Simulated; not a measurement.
**A computed series for Al2Cu: element substitutions**

The reference is Al2Cu (space group Fm-3m, No. 225; a = 5.736 Å; a cell from a computed database, its experimental status unchecked).

Each row replaces one element on all its sites; cell and atoms are relaxed.

All numbers come from r2SCAN (PAW, scalar-relativistic without spin-orbit coupling), earlier PAW set.

Candidates:
(a) Al → P
(b) Cu → Te
(c) Al → B

Before the change:

| Quantity | Value |
|---|---|
| Volume per atom | 15.72 Å³ |

Question: Order them by volume per atom, lowest first.

Answer: (c) Al → B (8.72 Å³), (a) Al → P (15.49 Å³), (b) Cu → Te (28.16 Å³)

No phonon test of stability was made. As relaxed here, CuP2, Al2Te and CuB2 are hypothetical phases, not in the database extracts checked. The base started in I4/mmm and relaxed to Fm-3m at this level. All final runs are without spin polarisation. An odd electron count without spin: CuP2, Al2Cu and CuB2.
